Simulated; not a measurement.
An input (plane-wave PAW DFT at the PBEsol level (420 eV), no SOC):

Input:
```yaml
crystal:
  lattice:
    - [-3.395816524, 3.3081505348, 2.9883469307]
    - [3.395816524, -3.3081505348, 2.9883469307]
    - [3.395816524, 3.3081505348, -2.9883469307]
  atoms:
    - { symbol: O, position: [0.1346121792, 0.3189716602, 0.815640519] }
    - { symbol: O, position: [0.6153878208, 0.9310283398, 0.684359481] }
    - { symbol: O, position: [0.2466688588, 0.9310283398, 0.315640519] }
    - { symbol: O, position: [0.5033311412, 0.3189716602, 0.184359481] }
    - { symbol: O, position: [0.6810283398, 0.8653878208, 0.184359481] }
    - { symbol: O, position: [0.0689716602, 0.7533311412, 0.684359481] }
    - { symbol: O, position: [0.0689716602, 0.3846121792, 0.315640519] }
    - { symbol: O, position: [0.6810283398, 0.4966688588, 0.815640519] }
    - { symbol: Si, position: [0.5, 0.5, 0] }
    - { symbol: Si, position: [0.25, 0.75, 0.5] }
    - { symbol: Zr, position: [0.75, 0.25, 0.5] }
    - { symbol: Zr, position: [0, 0, 0] }
basis: { ecutwfc: 420, ecutrho_ratio: 4, xc_grid: 2, fft_grid_basis: typed }
kpoints: { mp_grid: { grid: [6, 6, 6] } }
hamiltonian:
  xc: pbesol
  dispersion: none
  pseudopotentials: { kind: paw }
scf: { occupations: { method: fermi_dirac, width: 0.05 }, convergence: { dr2_threshold: 0.0000000012 } }
relax: { f_tol: 0.005, max_steps: 50 }
output: { forces: true, stress: true }
checkpoint: { write: state.ck, write_every: 1000 }
```

### Question
Which symmetry and how many k-points will the program report, and about how many plane waves at Γ?

### Answer
Space group Imma (ITA 74) with 8 operations, k-points 46 of 216, and 2625 plane waves at Γ.

### Question
And the final pressure?

### Answer
-4.82 GPa (compression positive).

The cells carry an imposed strain or load. Whether these cells are dynamically stable was not tested. The cell was made from ZrSiO₄ (space group I4_1/amd, No. 141) by this change: uniaxial strain ε_xx = +2.65 %.
